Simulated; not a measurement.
Input and output of a self-consistent single point for the (100) slab of Ir (cut from a hypothetical bcc crystal, while real iridium is fcc; 4 atoms in the cell) (unnamed code).

Computed with LDA (PW92), default PAW files made with PBE (plane waves; the unnamed code).

```yaml
crystal:
  lattice:
    - [3.04781, 0.00000, 0.00000]
    - [0.00000, 3.04781, 0.00000]
    - [0.00000, 0.00000, 16.57170]
  atoms:
    - { symbol: Ir, position: [0.00000, 0.00000, 0.45402] }
    - { symbol: Ir, position: [0.50000, 0.50000, 0.36206] }
    - { symbol: Ir, position: [0.00000, 0.00000, 0.63794] }
    - { symbol: Ir, position: [0.50000, 0.50000, 0.54598] }
```

Reference input (self-consistent single point, DFT, LDA (PW92), plane waves, default PAW files made with PBE): kpoints.mp_grid.grid = 14 14 1; hamiltonian.xc = lda; hamiltonian.pseudopotentials = {kind: paw} (the program's default PAW files); scf.occupations.method = cold; scf.occupations.width = 0.02 Ry. This run's input differs from it in these lines:

Unnamed-code input:
```diff
@@ -12,3 +12,3 @@
 kpoints:
-  mp_grid: { grid: [14, 14, 1] }
+  mp_grid: { grid: [17, 17, 1] }
 hamiltonian:
@@ -17,3 +17,3 @@
 scf:
-  occupations: { method: cold, width: 0.02 Ry }
+  occupations: { method: cold, width: 0.0022 Ry }
 output:
```

Log, with long lists cut:

```
SCF iter   1: F=—  HF=-46647.381964 eV  |F-HF|=—  |Δ(HF+E_count)|=         —  Δρ=1.39e-2  dr2=6.76e-1  ethr=1.77e-3  ⟨swp⟩=8.7  Hψ=8263  notcnv=0  defer=5
all-band conjugate gradients solve this SCF's bands
preconditioner: auto → LDOS
SCF iter   2: F=—  HF=-46647.381333 eV  |F-HF|=—  |Δ(HF+E_count)|=   6.30e-4  S|Δr|=    0.00e0  Δρ=1.02e-2  dr2=1.37e-1  ethr=9.95e-4  ⟨swp⟩=2.2  Hψ=2836  notcnv=0  defer=68
   [... lines left out ...]
SCF iter   6: F=—  HF=-46647.348445 eV  |F-HF|=—  |Δ(HF+E_count)|=   4.98e-5  S|Δr|=    0.00e0  Δρ=4.74e-5  dr2=2.71e-6  ethr=3.99e-7  ⟨swp⟩=2.0  Hψ=2276  notcnv=0  defer=68
SCF iter   7: F=—  HF=-46647.348540 eV  |F-HF|=—  |Δ(HF+E_count)|=   9.50e-5  S|Δr|=    0.00e0  Δρ=1.34e-5  dr2=1.67e-7  ethr=3.98e-9  ⟨swp⟩=3.1  Hψ=3577  notcnv=0  defer=67
SCF iter   8: F=-46647.348541 eV  HF=-46647.348541 eV  |F-HF|=2.60e-9  |Δ(HF+E_count)|=   4.23e-7  S|Δr|=    0.00e0  Δρ=4.48e-6  dr2=3.52e-8  ethr=1.47e-10  ⟨swp⟩=13.0  Hψ=8685  notcnv=0
SCF 1 converged in 8 iterations: F = -46647.348541 eV  dr2 = 3.52e-8
Stability not checked (fill_not_monotonic)
Free energy (F): -46647.348541 eV
Internal energy: -46647.349203 eV  (E = F + TS)
E sigma→0 (E₀):  -46647.348761 eV
Entropy (-TS):   0.000662 eV (0.166 meV/atom)
Fermi energy:    5.645811 eV
--- Forces (eV/Å), atoms counted from 1 ---
  atom   1  Ir     0.00000000     0.00000000    -0.75048104
  atom   2  Ir     0.00000000     0.00000000     0.76601077
  atom   3  Ir     0.00000000     0.00000000    -0.76601077
  atom   4  Ir     0.00000000     0.00000000     0.75048104
--- Stress (GPa, compression-positive) ---
       -9.873556       0.000000       0.000000
        0.000000      -9.873556       0.000000
        0.000000       0.000000      -2.454453
  P = ⅓ Tr σ = -7.4005 GPa (-74.005 kbar)
  The stress holds the Pulay correction. Without it, at fixed plane waves, as pw.x and ABINIT print it: P = -7.4150 GPa
```

The run converged in 8 iterations. Against the reference run the free energy goes up by 1.9 meV/atom and the largest force goes from 0.741 to 0.766 eV/Å.

The starting cell was generated: these elements placed on a structure prototype, without a prior relaxation; it need not be a known phase or ordering of this composition. The slab is cut from that crystal, and its faces are unrelaxed. Spin-orbit coupling is off. Spin polarisation is off.
